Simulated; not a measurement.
# Worked example: self-consistent single point of CrO (C2/c, 4 atoms in the cell) in the unnamed code

Computed with LDA (PW92), default PAW files made with PBE (plane waves; the unnamed code).

Input:

Unnamed-code input:
```yaml
# CrO
crystal:
  lattice:
    - [2.094908, -2.100982, 0.000000]
    - [2.094908, 2.100982, 0.000000]
    - [-0.012568, 0.000000, 5.263684]
  atoms:
    - { symbol: Cr, position: [0.000000, 0.500000, 0.000000], spin: 3.0 }
    - { symbol: Cr, position: [0.500000, 0.000000, 0.500000], spin: 3.0 }
    - { symbol: O, position: [0.498630, 0.501370, 0.750000] }
    - { symbol: O, position: [0.501370, 0.498630, 0.250000] }
basis:
  ecutwfc: 420.0 eV
kpoints:
  mp_grid:
    grid: [8, 8, 4]
hamiltonian:
  xc: lda
  pseudopotentials:
    kind: paw
magnetization:
  spin_polarized: true
scf:
  occupations:
    method: gaussian
    width: 0.1 eV
output:
  forces: true
  eigenvalues: true
  stress: true
```

Output (repeated stretches shortened):

```
WARN dft: RAYON_NUM_THREADS=1 ignored (pool sized by the plan → 1); use --threads N
Pseudopotentials: kind: paw
Pseudopotential: Cr, paw, valence charge 14
Pseudopotential: O, paw, valence charge 6
Crystal: 4 atoms, lattice volume = 46.335 Å³
Basis set: ecut = 420 eV, 873 PW (Γ)
Bands: 28, of which v1, the nominal top of the filled ones, is band 20 counted from 1 (19 counted from 0)
Symmetry: 4 space group operations
Space group: C2/c (ITA 15), of the structure as read, at distance tolerance 3.6e-5 Å
Magnetic group: BNS 15.85 (UNI 92), of the structure as read, at distance tolerance 3.6e-5 Å
k-points: 78 of 256
PAW frozen core: Cr, regenerated for the run's functional, and the local potential with it
PAW frozen core: O, regenerated for the run's functional, and the local potential with it
Initial density: superposition of atomic densities (chi_scale 0.1, normalization cell, long waves kept (reshape's long-wave potential 0.00 eV rms))
Starting moments: Σ|m| = 6 μB on 2 of 4 sites
Initial wavefunctions: pseudopotential atomic-orbital guess
Eigensolver: davidson
Functional: x = slater, c = lda
iter 1 solved again at ethr=1.09e-3 eV; its pass at ethr=3.10e-3 eV (dr2=4.36e-1 eV) is discarded
SCF iter   1: F=—  HF=-7756.860720 eV  |F-HF|=—  |Δ(HF+E_count)|=         —  Δρ=5.02e-2 (↑5.02e-2 ↓3.96e-2)  dr2=4.39e-1  dr2_m=5.70e-1  M=6.170 μB ∫|m|=6.194 μB  β_m=0.30  ethr=1.09e-3  ⟨swp⟩=1.0  Hψ=19973  notcnv=0
Mixer restart at iter 1: flushing history
all-band conjugate gradients solve this SCF's bands
preconditioner: auto → Kerker (q_TF=auto, 2.662 Å⁻¹)
spin=Collinear: Kerker preconditioning applied to the charge; magnetization (m = ρ↑ − ρ↓) channel mixes plain (no charge-response kernel on spin).
SCF iter   2: F=—  HF=-7756.567863 eV  |F-HF|=—  |Δ(HF+E_count)|=   2.93e-1  Δρ=3.55e-2 (↑3.55e-2 ↓2.98e-2)  dr2=1.66e-1  dr2_m=3.29e-1  M=6.239 μB ∫|m|=6.265 μB  β_m=0.65  ethr=1.09e-3  ⟨swp⟩=2.0  Hψ=5549  notcnv=0
SCF iter   3: F=—  HF=-7756.396164 eV  |F-HF|=—  |Δ(HF+E_count)|=   1.72e-1  Δρ=6.40e-3 (↑6.40e-3 ↓4.82e-3)  dr2=2.48e-2  dr2_m=2.97e-3  M=6.302 μB ∫|m|=6.336 μB  β_m=0.62  ethr=4.14e-4  ⟨swp⟩=2.6  Hψ=9333  notcnv=0  defer=106
SCF iter   4: F=—  HF=-7756.389993 eV  |F-HF|=—  |Δ(HF+E_count)|=   6.17e-3  Δρ=1.63e-3 (↑1.63e-3 ↓1.04e-3)  dr2=1.95e-3  dr2_m=2.79e-4  M=6.300 μB ∫|m|=6.333 μB  β_m=0.66  ethr=6.21e-5  ⟨swp⟩=2.6  Hψ=8043  notcnv=0  defer=112
SCF iter   5: F=—  HF=-7756.389872 eV  |F-HF|=—  |Δ(HF+E_count)|=   1.21e-4  Δρ=8.55e-4 (↑8.55e-4 ↓6.00e-4)  dr2=5.39e-4  dr2_m=7.29e-5  M=6.308 μB ∫|m|=6.340 μB  β_m=0.75  ethr=4.87e-6  ⟨swp⟩=2.2  Hψ=5957  notcnv=0  defer=110
SCF iter   6: F=—  HF=-7756.389959 eV  |F-HF|=—  |Δ(HF+E_count)|=   8.70e-5  Δρ=3.80e-4 (↑3.80e-4 ↓2.32e-4)  dr2=1.33e-4  dr2_m=1.19e-5  M=6.308 μB ∫|m|=6.340 μB  β_m=0.87  ethr=1.35e-6  ⟨swp⟩=1.8  Hψ=4849  notcnv=0  defer=112
SCF iter   7: F=—  HF=-7756.389960 eV  |F-HF|=—  |Δ(HF+E_count)|=   9.18e-7  Δρ=8.75e-5 (↑8.75e-5 ↓6.28e-5)  dr2=6.86e-6  dr2_m=8.12e-7  M=6.308 μB ∫|m|=6.340 μB  β_m=0.94  ethr=3.33e-7  ⟨swp⟩=1.9  Hψ=5052  notcnv=0  defer=112
SCF iter   8: F=—  HF=-7756.389961 eV  |F-HF|=—  |Δ(HF+E_count)|=   1.45e-6  Δρ=7.65e-5 (↑7.65e-5 ↓2.51e-5)  dr2=3.11e-6  dr2_m=4.32e-7  M=6.308 μB ∫|m|=6.340 μB  β_m=0.97  ethr=1.71e-8  ⟨swp⟩=2.3  Hψ=6299  notcnv=0  defer=112
SCF iter   9: F=—  HF=-7756.389961 eV  |F-HF|=—  |Δ(HF+E_count)|=   4.97e-7  Δρ=5.10e-6 (↑5.10e-6 ↓4.47e-6)  dr2=4.38e-8  dr2_m=1.51e-9  M=6.308 μB ∫|m|=6.340 μB  β_m=0.98  ethr=7.78e-9  ⟨swp⟩=2.5  Hψ=7188  notcnv=0  defer=112
SCF iter  10: F=-7756.389961 eV  HF=-7756.389961 eV  |F-HF|=9.31e-10  |Δ(HF+E_count)|=   1.00e-9  Δρ=1.58e-6 (↑1.58e-6 ↓1.05e-6)  dr2=2.83e-9  dr2_m=1.16e-10  M=6.308 μB ∫|m|=6.340 μB  ethr=1.10e-10  ⟨swp⟩=3.5  Hψ=12831  notcnv=0
SCF 1 converged in 10 iterations: F = -7756.389961 eV  dr2 = 2.83e-9
WARN: an SCF from antiferromagnetic starting moments (-3.00, 3.00, 0.00, 0.00 Bohr magnetons, atom by atom) was not made, by what the run has read of turns of …
SCF converged after 10 iterations
Magnetization: 6.3084 μB (23.1542 up, 16.8458 down)
Absolute magnetization: 6.3430 μB (∫|ρ↑−ρ↓|, with the PAW one-centre terms)
Spin contamination: 0.0288 ħ² per cell (⟨S²⟩ above its minimum at these occupations)
Per-site moments (μB) at R_I (Å): [(2.4303715061255518, 0.817423660776676), (2.430371506125552, 0.817423660776676), (0.031557631228221174, 0.817423660776676), (0.031557631228221195, 0.817423660776676)]
Free energy (F): -7756.389961 eV
Harris-Foulkes:  -7756.389961 eV  (|F-HF|=9.31e-10)
Internal energy: -7756.380782 eV  (E = F + TS)
E sigma→0 (E₀):  -7756.385371 eV
Entropy (-TS):   -0.009179 eV (-2.295 meV/atom)
Fermi energy:    11.870194 eV
--- Per-component energies (eV) ---
  E_band       = -472.686455
  E_kinetic    = 1029.486139
  E_local      = -3799.725541  (includes V_loc(G=0)·N_el)
  E_nonlocal   = 274.453694
  E_hartree    = 1558.943974
  E_xc         = -417.223104
  E_vxc        = -535.619226  (∫ρ·V_xc dr)
  E_paw        = -2580.865823  (= ΣΔE_a)
  E_vpaw       = -559.173914  (= ΣTr[D̂ρ^β])
  E_aug_tail   = 0.005768  (compensation charges beyond the density's cutoff)
  E_ewald      = -3822.379981
  E_core_change = 0.924092  (= ΣΔE_core)
  E_smearing   = -0.009179  (= −TS)
  E_closure    = 0.000000  (closes the sum)
  Σ components = -7756.389961   (vs F -7756.389961, Δ=0.00e0)
--- Forces (eV/Å), atoms counted from 1 ---
  atom   1  Cr     0.00000000     0.00000000     0.00000000
  atom   2  Cr     0.00000000     0.00000000    -0.00000000
  atom   3  O      0.00000000    -0.03233708     0.00000000
  atom   4  O     -0.00000000     0.03233708    -0.00000000
  max |Σ_I F_I| component: 1.89e-29 eV/Å
--- Stress (GPa, compression-positive) ---
      -10.607533       0.000000      -0.054971
        0.000000     -10.807925       0.000000
       -0.054971       0.000000     -17.317015
  P = ⅓ Tr σ = -12.9108 GPa (-129.108 kbar)
  The stress holds the Pulay correction. Without it, at fixed plane waves, as pw.x and ABINIT print it: P = -13.7269 GPa
--- Band table (eV; the first three rows and the last of 156) ---
  k-point 0 ↑: bands = ["-60.3333", "-60.3250", "-32.1683", "-32.0782", "-32.0782", "-32.0739", "-31.8019", "-31.8017", "-8.4396", "-7.0771", "3.1194", "5.8017", "5.8080", "7.6053", "7.6073", "8.1930", "8.3257", "9.1967", "9.9130", "11.2678", [...]
  k-point 1 ↑: bands = ["-60.3321", "-60.3262", "-32.1546", "-32.0879", "-32.0781", "-32.0780", "-31.8020", "-31.8019", "-8.2675", "-7.3112", "3.6875", "5.8401", "5.8448", "7.0433", "7.4868", "7.4880", "8.4087", "9.1449", "10.4470", "11.2961", [...]
  k-point 2 ↑: bands = ["-60.3291", "-60.3291", "-32.1214", "-32.1214", "-32.0779", "-32.0779", "-31.8021", "-31.8021", "-7.8193", "-7.8193", "5.1622", "5.1622", "5.8842", "5.8842", "7.3713", "7.3713", "8.8516", "8.8516", "10.8588", "10.8588", [...]
  k-point 77 ↓: bands = ["-57.3992", "-57.3992", "-29.4679", "-29.4679", "-29.2646", "-29.2646", "-28.9850", "-28.9850", "-7.0332", "-7.0332", "5.8496", "5.8496", "5.8806", "5.8806", "6.3687", "6.3687", "12.0637", "12.0637", "13.2880", "13.2880", [...]
```

The run converged in 10 iterations.

The starting cell comes from a database of computed structures (which also holds hypothetical and non-ambient phases and stackings), without a prior relaxation at this level. Its lattice was rescaled by up to half a per cent. The magnetic order is the one reached from the typed start; others were not searched systematically. The program warned that, by what it read of turns of the moments, another magnetic order lies lower. With a pressure of about -13 GPa the cell is away from its equilibrium volume at this level. The unnamed code's pressure includes its estimate of the finite-basis (Pulay) stress. Without the estimate this run gives -13.73 GPa.
